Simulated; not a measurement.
SiO₂ (P3_121), r2SCAN, rigid bands: Condition of this run: functional r2SCAN on the same cell. band gap 6.49 eV, N_c = 8.78e18 cm⁻³ and N_v = 1.06e21 cm⁻³ at 300 K, conductivity masses along z (a = (4.95, 0.00, 0.00) Å; b = (-2.47, 4.29, 0.00) Å; c = (0.00, 0.00, 5.44) Å) of 0.494 mₑ (electrons) and 2.47 mₑ (holes). Take k_BT = 0.02585 eV.

### Question
What thermal injection velocity √(2k_BT/πm) limits a ballistic channel along the direction named?

### Answer
7.65e6 cm/s for electrons and 3.42e6 cm/s for holes, a ratio of √(m_h/m_e) = 2.24, for dilute carriers.

### Question
Find the intrinsic carrier density and the intrinsic Fermi level.

### Answer
n_i = √(N_c N_v) exp(−E_g/2k_BT) = 9.65e19 × exp(−125.52) = 3.0e-35 cm⁻³. The level lies (k_BT/2) ln(N_v/N_c) = 62 meV from mid-gap (positive towards the conduction band). Each 0.1 eV added to the gap lowers n_i by a factor of 6.9.

### Question
A film of it is 3 nm thick, with its normal along the direction named. Estimate the confinement energies in an infinite well.

### Answer
ħ²π²/(2m t²) = 0.376 eV·nm²/(m/mₑ × t²) gives 84.6 meV for electrons and 16.9 meV for holes, so the gap would widen to about 6.59 eV. Finite barriers and nonparabolic bands lower this, and with several valleys or bands the heaviest mass along the normal sets the lowest level, not this average.

Rigid, parabolic bands with the computed gap; masses take one relaxation time for all states. Spin-orbit coupling is left out; where it splits the top of the valence band, N_v and the p-type Seebeck coefficient come out somewhat high without it. Geometry: cell and atoms relaxed with PBEsol.
